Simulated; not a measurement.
Take CdTe in the zinc blende structure (space group F-43m, No. 216) as the base.

```xyz
2
Lattice="0.0000 3.2789 3.2789 3.2789 0.0000 3.2789 3.2789 3.2789 0.0000" Properties=species:S:1:pos:R:3 pbc="T T T"
Cd     0.0000     0.0000     0.0000
Te     1.6394     1.6394     1.6394
```

Cartesian axes are those of the cell as printed.

The values are results of r2SCAN, PAW, 500 eV (no spin-orbit coupling), not measurements.

Strains are applied to the cell and any free atomic positions relax.

One change was made to it. Results:

The valence-band top at Γ (three highest levels, from the VBM) goes from 0.00, 0.00, 0.00 eV to 0.00, -0.03, -0.03 eV; the band gap goes up by 0.01 eV (1.17 eV → 1.18 eV); the shortest interatomic distance drops by 0.94 pm to 283.0 pm; the pressure (mean of the normal stresses, compression positive) goes from zero to 0.41 GPa.

**Question.** Which change produced these results?
A. uniaxial strain ε_zz = −2.00 %
B. uniaxial strain ε_zz = −2.50 %
C. uniaxial strain ε_zz = −3.00 %
D. uniaxial strain ε_zz = −1.00 %

**Answer.** D, uniaxial strain ε_zz = −1.00 %. For comparison, the valence-band top at Γ in the other runs: uniaxial strain ε_zz = −3.00 % gives 0.00, -0.10, -0.10 eV; uniaxial strain ε_zz = −2.50 % gives 0.00, -0.08, -0.08 eV; uniaxial strain ε_zz = −2.00 % gives 0.00, -0.06, -0.06 eV.

With Te present, leaving out spin-orbit coupling can change the band edges. Stability against distortions was not tested.
